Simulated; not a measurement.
```xyz
1
Lattice="2.2478 0.0000 0.0000 0.0000 2.2478 0.0000 0.0000 0.0000 2.2478" Properties=species:S:1:pos:R:3 pbc="T T T"
Co     0.0000     0.0000     0.0000
```
Starting moments (μB, in the order of the record's atoms Co): 2.0.

Problem. Started from parallel moments at a Fermi-Dirac width of 0.03 eV, does a moment survive in PBEsol?

Solution. Yes: total moment 1.64 μB a cell, absolute 1.69 μB. A nonmagnetic transport calculation would be of the wrong state; other orders weren't tried.

Spin-orbit coupling is left out.

Co (Pm-3m) is not the form stable at room temperature and pressure; it is a metastable, high-pressure, high- or low-temperature or hypothetical form.
